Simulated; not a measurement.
Base system: KI in the rock salt structure (space group Fm-3m, No. 225; a = 7.0056 Å). Axes: x, y, z lie along the cube axes.

Calculations: DFT with PBEsol, PAW potentials and a 420 eV plane-wave cutoff, without spin-orbit coupling.

Perturbation: every lattice vector is stretched by 2.00 %; the atoms relax in the strained cell.

**Question.** Predict the stress tensor and what it implies for the stiffness.

**Answer.** Stress of the strained cell less that of the base (GPa, compression positive):
```
  -0.63    0.00    0.00
   0.00   -0.63    0.00
   0.00    0.00   -0.63
```

Then B = −ΔP/(ΔV/V₀) with ΔV/V₀ = 0.0612 gives secant stiffness values (nonlinear terms included at this strain): B ≈ 10 GPa.

As a check, the harmonic strain energy −½ V₀ Δσ:ε is 5.0 meV/atom; the computed energy rise is 5.3 meV/atom.

No phonon test of stability was made.
